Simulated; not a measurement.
We look at the surface energy of the PbI2(0001) slab, the mean of its two faces. Reaction: 2 PbI2 (CdI2 type) → cell A.

Cell A: a slab of PbI2 (CdI2 type, P-3m1) cut along (0001), 6 atoms, hexagonal cell of 4.56 Å (18.0 Å²), symmetry P-3m1, 10.8 Å thick under 16 Å of vacuum, in-plane vectors held at the crystal's; planes from bottom to top: (I | Pb | I) × 2, in two layers with no bond between them; all atoms within 0.5 Å of the crystal's sites, so no reconstruction; spin state with PBE: run without spin, k-point mesh 7×7×1.
```
CELL_PARAMETERS angstrom
      4.55720     0.00000     0.00000
     -2.27860     3.94665     0.00000
      0.00000     0.00000    26.59587
ATOMIC_POSITIONS crystal
  Pb 0.00000 0.00000 0.36837
  I  0.66667 0.33333 0.29697
  I  0.33333 0.66667 0.43957
  Pb 0.00000 0.00000 0.63163
  I  0.66667 0.33333 0.56043
  I  0.33333 0.66667 0.70303
```

Reference: PbI2 (CdI2 type, P-3m1), 3 atoms in the cell, a perfect crystal on lattice vectors that match the other cells', k-point mesh 7×7×4 on the run's own vectors.

Computed with an electronic-structure code (plane waves, PAW), the program's default PAW set, cutoff 420 eV, 500 eV for r2SCAN. The structures are at rest with PBE+D3(BJ), within the held lattices; other levels are single points on them. HSE06 runs on coarser k-point meshes, mended by the PBE difference between the two meshes. Neutral cells; Fermi-Dirac smearing of at most 0.05 eV in the solids, energies taken to zero width. The lattices are those relaxed with PBE+D3(BJ), so at other levels the solids can be strained, which adds to the spread. A dispersion term (D3(BJ), or D4 for r2SCAN) was computed beside these levels and is taken off wherever the name lacks it. No zero-point or thermal terms. Cells are local rest points, mostly with their start's symmetry. Spin-orbit coupling is left out. No correction for cell size.

Task: Predict the value from HSE06.

Result: -0.01 J/m², for 2 PbI2 (CdI2 type) → cell A.

Task: How does the value move with the functional?

Result: 
```csv
Level,value (J/m²),less HSE06
PBE,-0.02,-0.01
PBE+D3(BJ),0.10,0.11
r2SCAN,0.01,0.02
```

The levels span 0.12 J/m², from PBE (-0.02) to PBE+D3(BJ) (0.10).

The program is a quantum-chemistry and plane-wave code.
